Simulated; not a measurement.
Migration barriers of interstitials in metallic hosts: PBE bands (plane waves to 420 eV, PAW, climbing-image NEB) beside r2SCAN single points (500 eV) at the PBE geometries. Forward barriers of single hops from the lowest site run, static nuclei, no finite-size correction. The rows are a random draw from the bands that converged and passed our checks of state and shape. Saddle orders were checked for a part of the study's bands only and are not shown. Spin-orbit coupling is left out.

```tsv
Defect	Route	Hop (Å), direction in the unit cell	End over start, densest mesh run (eV)	Cell and PBE mesh	r2SCAN k-points	PBE (eV)
interstitial C in fcc Al, charge 0	C moves farthest	1.74 along (-0.25, 0.25, 0.25)	0.42	32 sites, 3×3×3 shifted	same mesh	0.66
interstitial N in hcp Ru, charge 0	N moves farthest	2.14 along (0.00, 0.00, -0.50)	0.00	36 sites, 3×3×3 shifted along c	same mesh	0.96
interstitial Cl in fcc Rh, charge 0	Cl moves farthest	1.67 along (0.25, -0.25, -0.25)	0.86	32 sites, 2×2×2 shifted	same mesh	1.87
interstitial C in fcc Pt, charge 0	C moves farthest	1.72 along (-0.25, -0.25, -0.25)	0.13	32 sites, 2×2×2 shifted	same mesh	1.10
interstitial F in bcc Mo, charge 0	F moves farthest	1.19 along (-0.27, 0.27, 0.00)	0.00	36 sites, 2×2×3 shifted	same mesh	0.38
interstitial N in bcc W, charge 0	N moves farthest	1.59 along (0.00, 0.00, -0.50)	0.00	36 sites, 2×2×3 shifted	same mesh	0.65
```

Task: What does r2SCAN give for each row, and how does it differ from PBE over these rows?

Result: In the order of the rows: 0.72, 0.93, 1.86, 1.19, 0.40, 0.72 eV. Against PBE it lies higher in 3 of 6 rows and lower in 0 (differences over 0.03 eV). The mean difference is +0.03 eV (median +0.04) and the mean size 0.05 eV; the largest, +0.09 eV, is in row 4.
